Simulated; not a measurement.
Consider Rh in the fcc (Cu type) structure (space group Fm-3m, No. 225; relaxed with 0.1 eV smearing).

```yaml
crystal:
  lattice:
    - [0.00000, 1.91600, 1.91600]
    - [1.91600, 0.00000, 1.91600]
    - [1.91600, 1.91600, 0.00000]
  atoms:
    - { symbol: Rh, position: [0.00000, 0.00000, 0.00000] }
```

Cartesian axes are those of the cell as printed.

The values are results of PBE (PAW, no spin-orbit coupling), not measurements.

Now apply this change: the cell is compressed by 2.01 % along z with no lateral relaxation; the atoms relax in the strained cell.

Problem. Predict the stress tensor and what it implies for the stiffness.

Solution. Stress of the strained cell less that of the base (GPa, compression positive):
```
    3.9     0.0     0.0
    0.0     3.9     0.0
    0.0     0.0     8.7
```

Then −Δσ_ii/ε with ε = -0.0201 gives secant stiffness values (nonlinear terms included at this strain): C33 ≈ 433 GPa, C13 ≈ 195 GPa and C23 ≈ 195 GPa.

As a check, the harmonic strain energy −½ V₀ Δσ:ε is 7.7 meV/atom; the computed energy rise is 7.5 meV/atom.

Whether these cells are dynamically stable was not tested. The final runs are not spin-polarised.
